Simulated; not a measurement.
Al vacancy + C interstitial in fcc Al. Method: PBE, PAW (plane waves to 420 eV).

Input file:

Input:
```yaml
crystal:
  lattice:
    - [12.12587784, 0.0, 0.0]
    - [0.0, 12.12587784, 0.0]
    - [0.0, 0.0, 12.12587784]
  atoms:
    - { symbol: Al, position: [-0.0033715387, 0.1671912407, 0.1671912407] }
    - { symbol: Al, position: [0.1600581031, 0.0, 0.1658694231] }
    - { symbol: Al, position: [0.1600581031, 0.1658694231, 0.0] }
    - { symbol: Al, position: [-0.0010104979, 0.0, 0.3328484813] }
    - { symbol: Al, position: [-0.0002371018, 0.1663825687, 0.5] }
    - { symbol: Al, position: [0.1656526177, 0.0, 0.5] }
    - { symbol: Al, position: [0.1658082832, 0.166417657, 0.3324227755] }
    - { symbol: Al, position: [-0.0010104979, 0.0, 0.6671515187] }
    - { symbol: Al, position: [-0.0033715387, 0.1671912407, 0.8328087593] }
    - { symbol: Al, position: [0.1600581031, 0.0, 0.8341305769] }
    - { symbol: Al, position: [0.1658082832, 0.166417657, 0.6675772245] }
    - { symbol: Al, position: [-0.0010104979, 0.3328484813, 0.0] }
    - { symbol: Al, position: [-0.0002371018, 0.5, 0.1663825687] }
    - { symbol: Al, position: [0.1658082832, 0.3324227755, 0.166417657] }
    - { symbol: Al, position: [0.1656526177, 0.5, 0.0] }
    - { symbol: Al, position: [-0.0000412736, 0.3326559866, 0.3326559866] }
    - { symbol: Al, position: [-0.0004509556, 0.5, 0.5] }
    - { symbol: Al, position: [0.1656240261, 0.3327348152, 0.5] }
    - { symbol: Al, position: [0.1656240261, 0.5, 0.3327348152] }
    - { symbol: Al, position: [-0.0000412736, 0.3326559866, 0.6673440134] }
    - { symbol: Al, position: [-0.0002371018, 0.5, 0.8336174313] }
    - { symbol: Al, position: [0.1658082832, 0.3324227755, 0.833582343] }
    - { symbol: Al, position: [0.1656240261, 0.5, 0.6672651848] }
    - { symbol: Al, position: [-0.0010104979, 0.6671515187, 0.0] }
    - { symbol: Al, position: [-0.0033715387, 0.8328087593, 0.1671912407] }
    - { symbol: Al, position: [0.1658082832, 0.6675772245, 0.166417657] }
    - { symbol: Al, position: [0.1600581031, 0.8341305769, 0.0] }
    - { symbol: Al, position: [-0.0000412736, 0.6673440134, 0.3326559866] }
    - { symbol: Al, position: [-0.0002371018, 0.8336174313, 0.5] }
    - { symbol: Al, position: [0.1656240261, 0.6672651848, 0.5] }
    - { symbol: Al, position: [0.1658082832, 0.833582343, 0.3324227755] }
    - { symbol: Al, position: [-0.0000412736, 0.6673440134, 0.6673440134] }
    - { symbol: Al, position: [-0.0033715387, 0.8328087593, 0.8328087593] }
    - { symbol: Al, position: [0.1658082832, 0.6675772245, 0.833582343] }
    - { symbol: Al, position: [0.1658082832, 0.833582343, 0.6675772245] }
    - { symbol: Al, position: [0.3491883154, 0.0, 0.0] }
    - { symbol: Al, position: [0.3347917227, 0.169626298, 0.169626298] }
    - { symbol: Al, position: [0.5008354912, 0.0, 0.1687718304] }
    - { symbol: Al, position: [0.5008354912, 0.1687718304, 0.0] }
    - { symbol: Al, position: [0.3310303507, 0.0, 0.331063066] }
    - { symbol: Al, position: [0.3319602121, 0.1658624038, 0.5] }
    - { symbol: Al, position: [0.4985831385, 0.0, 0.5] }
    - { symbol: Al, position: [0.4996934618, 0.1660615844, 0.3337704178] }
    - { symbol: Al, position: [0.3310303507, 0.0, 0.668936934] }
    - { symbol: Al, position: [0.3347917227, 0.169626298, 0.830373702] }
    - { symbol: Al, position: [0.5008354912, 0.0, 0.8312281696] }
    - { symbol: Al, position: [0.4996934618, 0.1660615844, 0.6662295822] }
    - { symbol: Al, position: [0.3310303507, 0.331063066, 0.0] }
    - { symbol: Al, position: [0.3319602121, 0.5, 0.1658624038] }
    - { symbol: Al, position: [0.4996934618, 0.3337704178, 0.1660615844] }
    - { symbol: Al, position: [0.4985831385, 0.5, 0.0] }
    - { symbol: Al, position: [0.3320253911, 0.3337763109, 0.3337763109] }
    - { symbol: Al, position: [0.3327129107, 0.5, 0.5] }
    - { symbol: Al, position: [0.4986650579, 0.3327545326, 0.5] }
    - { symbol: Al, position: [0.4986650579, 0.5, 0.3327545326] }
    - { symbol: Al, position: [0.3320253911, 0.3337763109, 0.6662236891] }
    - { symbol: Al, position: [0.3319602121, 0.5, 0.8341375962] }
    - { symbol: Al, position: [0.4996934618, 0.3337704178, 0.8339384156] }
    - { symbol: Al, position: [0.4986650579, 0.5, 0.6672454674] }
    - { symbol: Al, position: [0.3310303507, 0.668936934, 0.0] }
    - { symbol: Al, position: [0.3347917227, 0.830373702, 0.169626298] }
    - { symbol: Al, position: [0.4996934618, 0.6662295822, 0.1660615844] }
    - { symbol: Al, position: [0.5008354912, 0.8312281696, 0.0] }
    - { symbol: Al, position: [0.3320253911, 0.6662236891, 0.3337763109] }
    - { symbol: Al, position: [0.3319602121, 0.8341375962, 0.5] }
    - { symbol: Al, position: [0.4986650579, 0.6672454674, 0.5] }
    - { symbol: Al, position: [0.4996934618, 0.8339384156, 0.3337704178] }
    - { symbol: Al, position: [0.3320253911, 0.6662236891, 0.6662236891] }
    - { symbol: Al, position: [0.3347917227, 0.830373702, 0.830373702] }
    - { symbol: Al, position: [0.4996934618, 0.6662295822, 0.8339384156] }
    - { symbol: Al, position: [0.4996934618, 0.8339384156, 0.6662295822] }
    - { symbol: Al, position: [0.6665405879, 0.0, 0.0] }
    - { symbol: Al, position: [0.666548371, 0.1663086433, 0.1663086433] }
    - { symbol: Al, position: [0.8363363047, 0.0, 0.1633952936] }
    - { symbol: Al, position: [0.8363363047, 0.1633952936, 0.0] }
    - { symbol: Al, position: [0.6680689408, 0.0, 0.3324129914] }
    - { symbol: Al, position: [0.6661508363, 0.1666526434, 0.5] }
    - { symbol: Al, position: [0.8330092631, 0.0, 0.5] }
    - { symbol: Al, position: [0.8326895316, 0.166336418, 0.3335414602] }
    - { symbol: Al, position: [0.6680689408, 0.0, 0.6675870086] }
    - { symbol: Al, position: [0.666548371, 0.1663086433, 0.8336913567] }
    - { symbol: Al, position: [0.8363363047, 0.0, 0.8366047064] }
    - { symbol: Al, position: [0.8326895316, 0.166336418, 0.6664585398] }
    - { symbol: Al, position: [0.6680689408, 0.3324129914, 0.0] }
    - { symbol: Al, position: [0.6661508363, 0.5, 0.1666526434] }
    - { symbol: Al, position: [0.8326895316, 0.3335414602, 0.166336418] }
    - { symbol: Al, position: [0.8330092631, 0.5, 0.0] }
    - { symbol: Al, position: [0.6656827087, 0.3330016572, 0.3330016572] }
    - { symbol: Al, position: [0.6660639252, 0.5, 0.5] }
    - { symbol: Al, position: [0.833595044, 0.3327038285, 0.5] }
    - { symbol: Al, position: [0.833595044, 0.5, 0.3327038285] }
    - { symbol: Al, position: [0.6656827087, 0.3330016572, 0.6669983428] }
    - { symbol: Al, position: [0.6661508363, 0.5, 0.8333473566] }
    - { symbol: Al, position: [0.8326895316, 0.3335414602, 0.833663582] }
    - { symbol: Al, position: [0.833595044, 0.5, 0.6672961715] }
    - { symbol: Al, position: [0.6680689408, 0.6675870086, 0.0] }
    - { symbol: Al, position: [0.666548371, 0.8336913567, 0.1663086433] }
    - { symbol: Al, position: [0.8326895316, 0.6664585398, 0.166336418] }
    - { symbol: Al, position: [0.8363363047, 0.8366047064, 0.0] }
    - { symbol: Al, position: [0.6656827087, 0.6669983428, 0.3330016572] }
    - { symbol: Al, position: [0.6661508363, 0.8333473566, 0.5] }
    - { symbol: Al, position: [0.833595044, 0.6672961715, 0.5] }
    - { symbol: Al, position: [0.8326895316, 0.833663582, 0.3335414602] }
    - { symbol: Al, position: [0.6656827087, 0.6669983428, 0.6669983428] }
    - { symbol: Al, position: [0.666548371, 0.8336913567, 0.8336913567] }
    - { symbol: Al, position: [0.8326895316, 0.6664585398, 0.833663582] }
    - { symbol: Al, position: [0.8326895316, 0.833663582, 0.6664585398] }
    - { symbol: C, position: [0.1840763721, 0.0, 0.0] }
  host:
    repeats: [3, 3, 3]
    atoms:
      - { symbol: Al, position: [0.0, 0.0, 0.0] }
      - { symbol: Al, position: [0.0, 0.5, 0.5] }
      - { symbol: Al, position: [0.5, 0.0, 0.5] }
      - { symbol: Al, position: [0.5, 0.5, 0.0] }
basis:
  ecutwfc: 420
  ecutrho_ratio: 4
  xc_grid: 2
kpoints:
  mp_grid: { grid: [4, 4, 4], shift: [0.5, 0.5, 0.5] }
hamiltonian:
  xc: pbe
  dispersion: none
  pseudopotentials: { kind: paw }
scf:
  n_extra_bands: 42
  occupations: { method: fermi_dirac, width: 0.05 }
checkpoint:
  read: qp0m0.run
  write: qp0m0.mesh.run
  write_every: 1000
  write_wavefunctions: false
output:
  forces: true
  eigenvalues: true
  eigenstates:
    kpoints:
      - [0.0, 0.0, 0.0]
    e_range: [-1.0, 1.0]
    localisation: true
```

Program output, shortened and rounded:

```
WARN dft: RAYON_NUM_THREADS=8 ignored (pool sized by the plan → 8); use --threads N
Pseudopotentials: kind: paw
Pseudopotential: Al, paw, valence charge 3
Pseudopotential: C, paw, valence charge 4
Functional definition: PBE
Crystal: 108 atoms, lattice volume = 1782.952 Å³
Basis set: ecut = 420 eV, 34889 PW (Γ), exchange–correlation on 180×180×180 points (8 copies of the dense FFT grid, shifted against one another)
Bands: 205, of which v1, the nominal top of the filled ones, is band 163 counted from 1 (162 counted from 0)
Symmetry: 8 space group operations
Space group: P4mm (ITA 99), of the structure as read, at distance tolerance 1.2e-4 Å
k-points: 6 of 64 (time reversal used)
Initial density: read from a saved state, or passed on in memory by an earlier SCF of this step, an earlier step, the calling program or the single point that …
Stability of the state it starts from, as read at its close in the unpolarized treatment …
Initial wavefunctions: pseudopotential atomic-orbital guess
Eigensolver: davidson
Functional: x = pbe(κ = 0.804, μ = 0.219515), c = pbe(β = 0.066725)
iter 1 solved again at ethr=1.29e-7 eV; its pass at ethr=3.10e-3 eV (dr2=4.19e-4 eV) is discarded
SCF iter   1: F=—  HF=-57761.910616 eV  |F-HF|=—  |Δ(HF+E_count)|=         —  Δρ=1.00e-6  dr2=2.47e-8  ethr=1.29e-7  ⟨swp⟩=5.0  Hψ=10538  notcnv=0
all-band conjugate gradients solve this SCF's bands
preconditioner: auto → Kerker (q_TF=auto, 2.054 Å⁻¹)
SCF iter   2: F=—  HF=-57761.910951 eV  |F-HF|=—  |Δ(HF+E_count)|=   3.35e-4  Δρ=5.90e-7  dr2=8.68e-9  ethr=7.61e-12  ⟨swp⟩=14.5  Hψ=6063  notcnv=0
SCF iter   3: F=-57761.910951 eV  HF=-57761.910951 eV  |F-HF|=6.11e-10  |Δ(HF+E_count)|=   1.03e-9  Δρ=2.92e-7  dr2=1.90e-9  ethr=2.67e-12  ⟨swp⟩=1.0  Hψ=2595  notcnv=0
SCF 1 converged in 3 iterations: F = -57761.910951 eV  dr2 = 1.90e-9
NSCF: frozen V_eff on 1 k-points
SCF converged after 3 iterations
Stability not checked: this state was not tested for a lower state beside it, because too few of the mixer's solves of this state at the end of the SCF gave a …
Free energy (F): -57761.910951 eV
Harris-Foulkes:  -57761.910951 eV  (|F-HF|=6.11e-10)
Internal energy: -57761.532509 eV  (E = F + TS)
E sigma→0 (E₀):  -57761.721730 eV
Entropy (-TS):   -0.378442 eV (-3.504 meV/atom)
Fermi energy:    7.915225 eV
--- Per-component energies (eV) ---
  E_band       = 1113.980286
  E_kinetic    = 2523.243921
  E_local      = 821.693738  (includes V_loc(G=0)·N_el)
  E_nonlocal   = 1130.915393
  E_hartree    = 95.848166
  E_xc         = -4297.844980
  E_vxc        = -3155.944359  (∫ρ·V_xc dr)
  E_paw        = -50103.781494  (= ΣΔE_a)
  E_vpaw       = -397.624425  (= ΣTr[D̂ρ^β])
  E_aug_tail   = -0.000231  (compensation charges beyond the density's cutoff)
  E_ewald      = -7931.607022
  E_smearing   = -0.378442  (= −TS)
  E_closure    = -0.000000  (closes the sum)
  Σ components = -57761.910951   (vs F -57761.910951, Δ=0.00e0)
  [band-id]    e_kinetic+e_local+e_nonlocal+2·e_hartree+e_vxc+e_vpaw+e_augmentation_tail = 1113.980368   (vs E_band 1113.980286, Δ=8.19e-5)
--- Forces (eV/Å), atoms counted from 1 ---
  atom   1  Al    -0.00135796    -0.00025647    -0.00025647
  atom   2  Al     0.00006819    -0.00000000    -0.00123511
  atom   3  Al     0.00006819    -0.00123511     0.00000000
  atom   4  Al     0.00061872    -0.00000000    -0.00004197
  atom   5  Al    -0.00021177     0.00055639     0.00000000
  atom   6  Al    -0.00156518     0.00000000     0.00000000
  atom   7  Al     0.00049032    -0.00001755     0.00054712
  atom   8  Al     0.00061872    -0.00000000     0.00004197
  atom   9  Al    -0.00135796    -0.00025647     0.00025647
  atom  10  Al     0.00006819    -0.00000000     0.00123511
  atom  11  Al     0.00049032    -0.00001755    -0.00054712
  atom  12  Al     0.00061872    -0.00004197     0.00000000
  atom  13  Al    -0.00021177     0.00000000     0.00055639
  atom  14  Al     0.00049032     0.00054712    -0.00001755
  atom  15  Al    -0.00156518     0.00000000     0.00000000
  atom  16  Al     0.00045576    -0.00071650    -0.00071650
  atom  17  Al     0.00100578    -0.00000000     0.00000000
  atom  18  Al     0.00003925     0.00009570     0.00000000
  atom  19  Al     0.00003925    -0.00000000     0.00009570
  atom  20  Al     0.00045576    -0.00071650     0.00071650
  atom  21  Al    -0.00021177     0.00000000    -0.00055639
  atom  22  Al     0.00049032     0.00054712     0.00001755
  atom  23  Al     0.00003925    -0.00000000    -0.00009570
  atom  24  Al     0.00061872     0.00004197     0.00000000
  atom  25  Al    -0.00135796     0.00025647    -0.00025647
  atom  26  Al     0.00049032    -0.00054712    -0.00001755
  atom  27  Al     0.00006819     0.00123511     0.00000000
  atom  28  Al     0.00045576     0.00071650    -0.00071650
  atom  29  Al    -0.00021177    -0.00055639     0.00000000
  atom  30  Al     0.00003925    -0.00009570     0.00000000
  atom  31  Al     0.00049032     0.00001755     0.00054712
  atom  32  Al     0.00045576     0.00071650     0.00071650
  atom  33  Al    -0.00135796     0.00025647     0.00025647
  atom  34  Al     0.00049032    -0.00054712     0.00001755
  atom  35  Al     0.00049032     0.00001755    -0.00054712
  atom  36  Al    -0.00221371     0.00000000     0.00000000
  atom  37  Al     0.00089095    -0.00014140    -0.00014140
  atom  38  Al    -0.00156909     0.00000000    -0.00282933
  atom  39  Al    -0.00156909    -0.00282933     0.00000000
  atom  40  Al    -0.00134510     0.00000000    -0.00134818
  atom  41  Al     0.00090916     0.00038770     0.00000000
  atom  42  Al     0.00118361    -0.00000000     0.00000000
  atom  43  Al    -0.00029218     0.00062301     0.00199247
  atom  44  Al    -0.00134510     0.00000000     0.00134818
  atom  45  Al     0.00089095    -0.00014140     0.00014140
  atom  46  Al    -0.00156909     0.00000000     0.00282933
  atom  47  Al    -0.00029218     0.00062301    -0.00199247
  atom  48  Al    -0.00134510    -0.00134818     0.00000000
  atom  49  Al     0.00090916     0.00000000     0.00038770
  atom  50  Al    -0.00029218     0.00199247     0.00062301
  atom  51  Al     0.00118361     0.00000000     0.00000000
  atom  52  Al    -0.00032794    -0.00070005    -0.00070005
  atom  53  Al     0.00000655     0.00000000     0.00000000
  atom  54  Al    -0.00014835    -0.00183038     0.00000000
  atom  55  Al    -0.00014835     0.00000000    -0.00183038
  atom  56  Al    -0.00032794    -0.00070005     0.00070005
  atom  57  Al     0.00090916     0.00000000    -0.00038770
  atom  58  Al    -0.00029218     0.00199247    -0.00062301
  atom  59  Al    -0.00014835    -0.00000000     0.00183038
  atom  60  Al    -0.00134510     0.00134818     0.00000000
  atom  61  Al     0.00089095     0.00014140    -0.00014140
  atom  62  Al    -0.00029218    -0.00199247     0.00062301
  atom  63  Al    -0.00156909     0.00282933     0.00000000
  atom  64  Al    -0.00032794     0.00070005    -0.00070005
  atom  65  Al     0.00090916    -0.00038770     0.00000000
  atom  66  Al    -0.00014835     0.00183038     0.00000000
  atom  67  Al    -0.00029218    -0.00062301     0.00199247
  atom  68  Al    -0.00032794     0.00070005     0.00070005
  atom  69  Al     0.00089095     0.00014140     0.00014140
  atom  70  Al    -0.00029218    -0.00199247    -0.00062301
  atom  71  Al    -0.00029218    -0.00062301    -0.00199247
  atom  72  Al    -0.00014014     0.00000000     0.00000000
  atom  73  Al     0.00083937    -0.00050491    -0.00050491
  atom  74  Al    -0.00000580     0.00000000     0.00139597
  atom  75  Al    -0.00000580     0.00139597     0.00000000
  atom  76  Al     0.00086954     0.00000000     0.00003866
  atom  77  Al     0.00042769     0.00046947     0.00000000
  atom  78  Al    -0.00080548     0.00000000     0.00000000
  atom  79  Al     0.00045380    -0.00013754    -0.00051119
  atom  80  Al     0.00086954     0.00000000    -0.00003866
  atom  81  Al     0.00083937    -0.00050491     0.00050491
  atom  82  Al    -0.00000580     0.00000000    -0.00139597
  atom  83  Al     0.00045380    -0.00013754     0.00051119
  atom  84  Al     0.00086954     0.00003866    -0.00000000
  atom  85  Al     0.00042769     0.00000000     0.00046947
  atom  86  Al     0.00045380    -0.00051119    -0.00013754
  atom  87  Al    -0.00080548    -0.00000000     0.00000000
  atom  88  Al    -0.00012310    -0.00017194    -0.00017194
  atom  89  Al    -0.00090615    -0.00000000     0.00000000
  atom  90  Al    -0.00056133    -0.00026472     0.00000000
  atom  91  Al    -0.00056133     0.00000000    -0.00026472
  atom  92  Al    -0.00012310    -0.00017194     0.00017194
  atom  93  Al     0.00042769     0.00000000    -0.00046947
  atom  94  Al     0.00045380    -0.00051119     0.00013754
  atom  95  Al    -0.00056133     0.00000000     0.00026472
  atom  96  Al     0.00086954    -0.00003866     0.00000000
  atom  97  Al     0.00083937     0.00050491    -0.00050491
  atom  98  Al     0.00045380     0.00051119    -0.00013754
  atom  99  Al    -0.00000580    -0.00139597     0.00000000
  atom 100  Al    -0.00012310     0.00017194    -0.00017194
  atom 101  Al     0.00042769    -0.00046947     0.00000000
  atom 102  Al    -0.00056133     0.00026472     0.00000000
  atom 103  Al     0.00045380     0.00013754    -0.00051119
  atom 104  Al    -0.00012310     0.00017194     0.00017194
  atom 105  Al     0.00083937     0.00050491     0.00050491
  atom 106  Al     0.00045380     0.00051119     0.00013754
  atom 107  Al     0.00045380     0.00013754     0.00051119
  atom 108  C      0.00154484     0.00000000     0.00000000
  max |Σ_I F_I| component: 1.14e-5 eV/Å
--- Band table (eV; the first three rows and the last of 6) ---
  k-point 0: bands = [bands 152 to 173 of 205] ["7.3548", "7.3764", "7.4496", "7.5505", "7.5942", "7.6219", "7.6742", "7.7165", "7.7575", "7.7906", "7.8689", "7.9305", "7.9710", "8.0079", "8.0382", "8.0576", "8.0769", "8.0945", "8.1385", "8.1500", "8.2563", "8.3543"]
  k-point 1: bands = [bands 152 to 173 of 205] ["7.3951", "7.4110", "7.4615", "7.5112", "7.5595", "7.5788", "7.6628", "7.7209", "7.7728", "7.7959", "7.8252", "7.8748", "7.8909", "7.9239", "7.9508", "7.9855", "8.0089", "8.0360", "8.0680", "8.0821", "8.0929", "8.1454"]
  k-point 2: bands = [bands 152 to 173 of 205] ["7.2515", "7.2748", "7.3425", "7.4203", "7.4591", "7.4913", "7.5401", "7.6623", "7.7684", "7.8331", "7.9281", "7.9690", "8.0256", "8.1448", "8.1532", "8.1904", "8.2022", "8.2494", "8.3035", "8.3658", "8.4094", "8.4633"]
  k-point 5: bands = [bands 152 to 173 of 205] ["7.4347", "7.6030", "7.6299", "7.6542", "7.7823", "7.7983", "7.8086", "7.8217", "7.8344", "7.9279", "8.0140", "8.0559", "8.1581", "8.2273", "8.2901", "8.3019", "8.3279", "8.3641", "8.4243", "8.4338", "8.4602", "8.4724"]
```
